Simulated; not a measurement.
Take a 10-atom supercell of LaAlO3 (space group R-3c, No. 167) at its relaxed geometry as the base.

```
CELL_PARAMETERS angstrom
      2.70656     1.56263     4.39782
     -2.70656     1.56263     4.39782
      0.00000    -3.12526     4.39782
ATOMIC_POSITIONS crystal
  La 0.25000 0.25000 0.25000
  La 0.75000 0.75000 0.75000
  Al 0.00000 0.00000 0.00000
  Al 0.50000 0.50000 0.50000
  O  0.78890 0.71110 0.25000
  O  0.25000 0.78890 0.71110
  O  0.71110 0.25000 0.78890
  O  0.21110 0.28890 0.75000
  O  0.75000 0.21110 0.28890
  O  0.28890 0.75000 0.21110
```

The values are results of PBE, no spin-orbit coupling, not measurements.

For the base:

Pressure: 0.0 GPa

Now apply this change: one Al atom is replaced by La, atoms relaxed at fixed cell, starting from a slightly rattled geometry.

Tabulated Pauling electronegativity and covalent radius: Al 1.61, 1.21 Å; La 1.10, 2.07 Å.

Problem. What happens to the largest displacement of a host atom from its site in the perfect cell?

Solution. The largest displacement of a host atom from its site in the perfect cell comes out as 0.46 Å.

Problem. Estimate the effect on the pressure.

Solution. The pressure goes from zero to 58.8 GPa.

Other magnetic orders, which the real material may have, were not ruled out. In so small a cell the defect repeats every few ångströms: this is an ordered compound, not a dilute defect. Seeded moments were not kept for La on a Al site (antisite). The defect cell is spin-polarised and ends with 0.0 μB.
